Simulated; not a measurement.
The starting structures come from a database of crystals and need not be the phases stable at ambient conditions.

 Where the default PAW files enter, the runs use the earlier of the program's two default sets.

Input:

```yaml
crystal:
  lattice:
    - [4.83262, 0.00000, 0.00000]
    - [0.00000, 4.83262, 0.00000]
    - [0.00000, 0.00000, 7.65129]
  atoms:
    - { symbol: Te, position: [0.02773, 0.02773, 0.50000] }
    - { symbol: Te, position: [0.47227, 0.52773, 0.75000] }
    - { symbol: Te, position: [0.97227, 0.97227, 0.00000] }
    - { symbol: Te, position: [0.52773, 0.47227, 0.25000] }
    - { symbol: O, position: [0.26021, 0.13926, 0.31512] }
    - { symbol: O, position: [0.36074, 0.76021, 0.56512] }
    - { symbol: O, position: [0.73979, 0.86074, 0.81512] }
    - { symbol: O, position: [0.63926, 0.23979, 0.06512] }
    - { symbol: O, position: [0.76021, 0.36074, 0.43488] }
    - { symbol: O, position: [0.86074, 0.73979, 0.18488] }
    - { symbol: O, position: [0.23979, 0.63926, 0.93488] }
    - { symbol: O, position: [0.13926, 0.26021, 0.68488] }
```

Space group of this cell: P4_12_12. The cell is taken as given.

The current runs along the normal of the first two printed vectors, the (001) plane. All runs by the program, plane waves and PAW, without spin-orbit coupling; the base is r2SCAN.

```csv
run,mean pressure (GPa),gap (eV),mid-gap κ (1/Å)
base,0.3,3.52,0.385
all lengths scaled by 0.98,10.7,(withheld),0.392
all lengths scaled by 1.02,-7.5,3.26,0.378
lda in place of r2scan,-2.3,3.04,0.365
"lengths across the current scaled by 0.98, ions clamped",6.2,(withheld),(withheld)
"lengths across the current scaled by 1.02, ions clamped",-4.5,(withheld),(withheld)
"lengths along the current scaled by 0.97, ions clamped",6.3,3.68,0.392
"lengths along the current scaled by 1.03, ions clamped",-4.6,3.34,0.379
pbesol in place of r2scan,1.4,3.06,0.365
```

**Question.** What belongs in the gaps?

**Answer.** 
- all lengths scaled by 0.98, gap (eV): 3.76
- lengths across the current scaled by 0.98, ions clamped, gap (eV): 3.65
- lengths across the current scaled by 0.98, ions clamped, mid-gap κ (1/Å): 0.387
- lengths across the current scaled by 1.02, ions clamped, gap (eV): 3.37
- lengths across the current scaled by 1.02, ions clamped, mid-gap κ (1/Å): 0.383
